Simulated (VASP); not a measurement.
CaO: stress against strain

CaO (rock salt, Fm-3m, 13.911 Å³/atom and stress up to 0.18 GPa in the relaxed cell, cube axes along x, y and z) under a strain ε along a cube axis (axis z), the other axes held. r2SCAN in VASP (plane waves, PAW), 600 eV, 12×12×12 Γ-centred mesh, Gaussian smearing 0.05 eV; ions are relaxed, or left where forces stay under 0.02 eV/Å, within the symmetry of each cell. Stress is positive for a compressed cell.

Here s stands for strain and y for stress zz.

| strain (%) | stress zz (GPa) |
|---|---|
| -1.50 | 3.66 |
| -1.00 | 2.29 |
| -0.50 | 1.03 |
| 0.00 | -0.18 |
| 0.50 | -1.30 |
| 1.00 | -2.36 |
| 1.50 | -3.35 |
| 3.00 | ? |

Fit y of the 7 rows that show it with a straight line. Means: s 0, y -0.030. About the means, the sum of products is -16.330 and the sum of squares of s is 7.0000; the slope is their ratio. Least squares gives y = -0.030 - 2.3329·s. Residuals (row less fit): 0.191, -0.013, -0.106, -0.150, -0.104, 0.003, 0.179; standard error 0.150 (degrees of freedom: 5). The slope gives the elastic constant C11 = 233 ± 6 GPa (± standard error of the fit, which holds the terms cut off).

Problem. What does the fit predict for y at s = 3.00, and how far is the calculated value from it?

Solution. y = -0.030 - 2.3329 × 3.0 = -7.029 GPa. The calculation gives -5.95 GPa, 1.079 GPa above the prediction (11.2 % of the range of y in the table). The row lies outside the fitted rows, so this is an extrapolation. From the scatter of the fitted rows alone, a prediction at this place has a standard error of 0.235 GPa, so the miss is 4.6 times that.

A polynomial of degree 2 through the 12 other runs of the series gives -5.86 there, so most of the miss is curvature that the fit leaves out. Rows are the converged runs of the series near zero and its far end, less any whose ions stayed unrelaxed beside relaxed ones; series whose fitted rows scatter by over a few per cent of the range, as at a crossing or softening among them, aren't shown in this form. Most that stay on the fit to the last digits aren't either.
